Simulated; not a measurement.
The reference is Sb in the fcc (Cu type) structure (space group Fm-3m, No. 225; relaxed with 0.1 eV smearing).

```
CELL_PARAMETERS angstrom
      0.00000     2.35715     2.35715
      2.35715     0.00000     2.35715
      2.35715     2.35715     0.00000
ATOMIC_POSITIONS crystal
  Sb 0.00000 0.00000 0.00000
```

Cartesian axes are those of the cell as printed.

All numbers come from PBEsol (PAW, no SOC).

Before the change:

The pressure comes out as 0.0 GPa. The shortest interatomic distance is 3.334 Å.

Perturbation: strain tensor (xx, yy, zz, yz, xz, xy) = (−0.74, +0.92, +0.18, −0.82, −0.68, +0.67) %, atoms relaxed at fixed cell.

Question: What happens to the electronic free energy (at 0.1 eV Fermi–Dirac smearing) relative to the base, pressure and shortest interatomic distance?

Answer: The electronic free energy grows by 0.3 meV/atom, a change so small that it depends on the smearing; the pressure (mean of the normal stresses, compression positive) goes from zero to -0.2 GPa; the shortest interatomic distance drops by 0.032 Å (3.334 Å → 3.302 Å).

Stability against distortions was not tested. This is not the structure that Sb has at room temperature and ambient pressure.
